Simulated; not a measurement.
GeS (model structure, started from the beta GaS type, whose metal–metal bonds (here Ge–Ge) came apart on relaxing at all three levels, P6₃/mmc, No. 194, 8 atoms in the cell): properties by level of theory

```
level (code)         lattice parameter a (Å)  lattice parameter c (Å)  formation enthalpy (eV/atom)
-------------------  -----------------------  -----------------------  ----------------------------
PBE                           3.492                   23.644                    (withheld)
PBEsol                        3.417               (withheld)                        -0.197
PBE-D3(BJ)               (withheld)                   19.531                        -0.227
```

What belongs in the gaps?


- PBE, formation enthalpy (eV/atom): -0.218
- PBEsol, lattice parameter c (Å): 20.719
- PBE-D3(BJ), lattice parameter a (Å): 3.480

The program's density-functional and Hartree–Fock values are scalar-relativistic unless marked +SOC, with PAW data made under PBE.

A model structure was made by putting elements into a prototype or built by hand; it is no filed structure, need not be a known phase, and can be a saddle point held by its symmetry.
